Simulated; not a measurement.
**GaN, response to strain**

Take GaN in the wurtzite structure (space group P6_3mc, No. 186; a = 3.2186 Å, c = 5.2435 Å) as the base. Axes: x lies along a and z along c of the hexagonal cell.

Strains are applied to the cell and any free atomic positions relax; under biaxial strain the out-of-plane vector relaxes too.

All numbers come from PBE, PAW, 420 eV (no spin-orbit coupling), earlier PAW set.

Candidates:
(a) biaxial strain −2.25 %, plane normal [001], relaxed out of plane
(b) uniaxial strain ε_xx = −4.99 %
(c) uniaxial strain ε_yy = +0.16 %

For the base:

Band gap: 1.71 eV

**Question.** Order them by band gap, highest first.

**Answer.** (a) biaxial strain −2.25 %, plane normal [001], relaxed out of plane (1.79 eV), (b) uniaxial strain ε_xx = −4.99 % (1.74 eV), (c) uniaxial strain ε_yy = +0.16 % (1.70 eV)

Stability against distortions was not tested.
